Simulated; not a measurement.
An unnamed-code run: Ag2S; Kohn–Sham DFT with the PBE functional, run in the unnamed code with PAW and 420 eV plane waves, without spin-orbit coupling, earlier PAW set.

Input:

Unnamed-code input:
```yaml
crystal:
  lattice:
    - [0, 3.1181447061, 3.1181447061]
    - [3.1181447061, 0, 3.1181447061]
    - [3.1181447061, 3.1181447061, 0]
  atoms:
    - { symbol: S, position: [0, 0, 0] }
    - { symbol: Ag, position: [0.25, 0.25, 0.25] }
    - { symbol: Ag, position: [0.75, 0.75, 0.75] }
basis: { ecutwfc: 420, ecutrho_ratio: 4, xc_grid: 2, fft_grid_basis: typed }
kpoints: { mp_grid: { grid: [13, 13, 13] } }
hamiltonian:
  xc: pbe
  dispersion: none
  pseudopotentials: { paw: { folder: ./paw }, kind: paw }
scf: { occupations: { method: fermi_dirac, width: 0.05 }, convergence: { dr2_threshold: 0.0000000003 } }
output: { forces: true, stress: true }
checkpoint: { write: state.ck, write_every: 1000 }
```

Output:

```
WARN dft: RAYON_NUM_THREADS=2 ignored (pool sized by the plan → 2); use --threads N
Pseudopotentials: kind: paw
Pseudopotential: S, paw, valence charge 6
Pseudopotential: Ag, paw, valence charge 19
Functional definition: PBE
Crystal: 3 atoms, lattice volume = 60.634 Å³
Basis set: ecut = 420 eV, 1243 PW (Γ), exchange–correlation on 60×60×60 points (8 copies of the dense FFT grid, shifted against one another)
Bands: 26, of which v1, the nominal top of the filled ones, is band 22 counted from 1 (21 counted from 0)
Symmetry: 48 space group operations
Space group: Fm-3m (ITA 225), of the structure as read, at distance tolerance 3.9e-5 Å
k-points: 84 of 2197
Initial density: superposition of atomic densities (chi_scale 0.1, normalization cell, long waves kept (reshape's long-wave potential 0.00 eV rms))
Initial wavefunctions: pseudopotential atomic-orbital guess
Eigensolver: davidson
Functional: x = pbe(κ = 0.804, μ = 0.2195149727645171), c = pbe(β = 0.06672455060314922)
SCF iter   1: F=—  HF=-16083.278216 eV  |F-HF|=—  |Δ(HF+E_count)|=         —  Δρ=1.67e-2  dr2=2.06e-1  ethr=3.10e-3  ⟨swp⟩=5.5  Hψ=9204  notcnv=0
all-band conjugate gradients solve this SCF's bands
preconditioner: auto → Kerker (q_TF=auto, 2.586 Å⁻¹)
SCF iter   2: F=—  HF=-16083.257607 eV  |F-HF|=—  |Δ(HF+E_count)|=   2.06e-2  Δρ=1.00e-2  dr2=7.26e-2  ethr=4.68e-4  ⟨swp⟩=2.0  Hψ=3188  notcnv=0
SCF iter   3: F=—  HF=-16083.242791 eV  |F-HF|=—  |Δ(HF+E_count)|=   1.48e-2  Δρ=2.36e-3  dr2=3.76e-3  ethr=1.65e-4  ⟨swp⟩=2.6  Hψ=3535  notcnv=0
SCF iter   4: F=—  HF=-16083.243499 eV  |F-HF|=—  |Δ(HF+E_count)|=   7.08e-4  Δρ=1.03e-3  dr2=7.90e-4  ethr=8.55e-6  ⟨swp⟩=2.0  Hψ=3203  notcnv=0
SCF iter   5: F=—  HF=-16083.243651 eV  |F-HF|=—  |Δ(HF+E_count)|=   1.53e-4  Δρ=4.26e-4  dr2=1.54e-4  ethr=1.80e-6  ⟨swp⟩=2.1  Hψ=3330  notcnv=0
SCF iter   6: F=—  HF=-16083.243785 eV  |F-HF|=—  |Δ(HF+E_count)|=   1.34e-4  Δρ=2.11e-4  dr2=4.20e-5  ethr=3.50e-7  ⟨swp⟩=2.0  Hψ=3284  notcnv=0
SCF iter   7: F=—  HF=-16083.243793 eV  |F-HF|=—  |Δ(HF+E_count)|=   8.02e-6  Δρ=4.01e-5  dr2=1.40e-6  ethr=9.56e-8  ⟨swp⟩=2.0  Hψ=3275  notcnv=0
SCF iter   8: F=—  HF=-16083.243795 eV  |F-HF|=—  |Δ(HF+E_count)|=   1.84e-6  Δρ=8.02e-6  dr2=3.44e-8  ethr=3.19e-9  ⟨swp⟩=2.0  Hψ=3307  notcnv=0
SCF iter   9: F=-16083.243795 eV  HF=-16083.243795 eV  |F-HF|=4.15e-10  |Δ(HF+E_count)|=   4.62e-8  Δρ=8.55e-7  dr2=2.94e-10  ethr=1.00e-12  ⟨swp⟩=4.8  Hψ=10830  notcnv=0
SCF 1 converged in 9 iterations: F = -16083.243795 eV  dr2 = 2.94e-10
SCF converged after 9 iterations
Free energy (F): -16083.243795 eV
Harris-Foulkes:  -16083.243795 eV  (|F-HF|=4.15e-10)
Internal energy: -16083.242527 eV  (E = F + TS)
E sigma→0 (E₀):  -16083.243161 eV
Entropy (-TS):   -0.001268 eV (-0.423 meV/atom)
Fermi energy:    11.162037 eV
--- Per-component energies (eV) ---
  E_band       = -648.318817
  E_kinetic    = 1040.939864
  E_local      = -5616.429420  (includes V_loc(G=0)·N_el)
  E_nonlocal   = 100.540156
  E_hartree    = 2661.388304
  E_xc         = -404.656562
  E_vxc        = -482.150444  (∫ρ·V_xc dr)
  E_paw        = -8522.216089  (= ΣΔE_a)
  E_vpaw       = -1013.997543  (= ΣTr[D̂ρ^β])
  E_aug_tail   = 0.000755  (compensation charges beyond the density's cutoff)
  E_ewald      = -5342.809535
  E_smearing   = -0.001268  (= −TS)
  E_closure    = 0.000000  (closes the sum)
  Σ components = -16083.243795   (vs F -16083.243795, Δ=0.00e0)
  [band-id]    e_kinetic+e_local+e_nonlocal+2·e_hartree+e_vxc+e_vpaw+e_augmentation_tail = -648.320024   (vs E_band -648.318817, Δ=-1.21e-3)
--- Forces (eV/Å), atoms counted from 1 ---
  atom   1  S     -0.00000000    -0.00000000    -0.00000000
  atom   2  Ag    -0.00000000     0.00000000     0.00000000
  atom   3  Ag     0.00000000     0.00000000     0.00000000
  max |Σ_I F_I| component: 2.89e-19 eV/Å
--- Stress (GPa, compression-positive) ---
        0.006339       0.000000       0.000000
       -0.000000       0.006339      -0.000000
       -0.000000       0.000000       0.006339
  P = ⅓ Tr σ = 0.0063 GPa (0.063 kbar)
  The stress holds the Pulay correction. Without it, at fixed plane waves, as pw.x and ABINIT print it: P = -0.0583 GPa
  The stress includes an estimate of the error left by incomplete SCF convergence (largest component 0.0008 GPa).
--- Band table ---
  band table: none
```

No phonon test of stability was made. The final runs are not spin-polarised. The cell is Ag$_{2}$S in the anti-fluorite structure (space group Fm-3m, No. 225; a model cell, its experimental status unchecked). This is not the structure that Ag2S has at room temperature and ambient pressure.
